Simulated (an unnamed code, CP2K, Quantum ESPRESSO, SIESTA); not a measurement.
**As (P-1, 2 atoms in the cell) computed with different codes at matched settings**

Relaxation of cell and atoms.

```
As
1.0
    1.87741     1.08392     3.70434
   -1.87741     1.08392     3.70434
    0.00000    -2.16785     3.70434
As
2
Cartesian
 -0.01817  -0.01397   2.47561
  0.01817   0.01397   8.63740
```

Shared settings, as the unnamed code writes them: kpoints.mp_grid.grid = 7 7 7; scf.occupations.method = fermi_dirac; scf.occupations.width = 0.0073 Ry. Potentials and cutoffs stand in the table.

```json
[
 {"code": "Quantum ESPRESSO", "model": "PBE, SSSP 1.1.2 precision (PBE) pseudopotentials", "final volume (Å³/atom)": "22.56", "cutoff": "45 Ry"},
 {"code": "unnamed code", "model": "PBE, default PAW files", "final volume (Å³/atom)": "22.52", "cutoff": "30.9 Ry"},
 {"code": "CP2K", "model": "PBE, GPW, DZVP-MOLOPT-SR-GTH basis, GTH-PBE potentials (GTH_POTENTIALS)", "final volume (Å³/atom)": "22.49", "cutoff": "grid 400 Ry"},
 {"code": "SIESTA", "model": "GGA PBE, numerical atomic orbitals DZP, PseudoDojo PBE standard norm-conserving potentials (rewritten from UPF to PSML)", "final volume (Å³/atom)": "22.34", "cutoff": "grid 300 Ry"}
]
```

The spread over the programs that give each value: final volume within 0.22 Å³/atom.

CP2K and SIESTA use small atom-centred bases, whose incompleteness enters pressures, forces and empty levels differently from a plane-wave cutoff. The programs treat the finite-basis stress differently while the cell relaxes: the unnamed code adds an estimate of it.

The starting cell comes from a database of computed structures (which also holds hypothetical and non-ambient phases and stackings), without a prior relaxation at this level. Its atoms were displaced at random from the sites of space group no. 166.

Keys are those of the unnamed code.
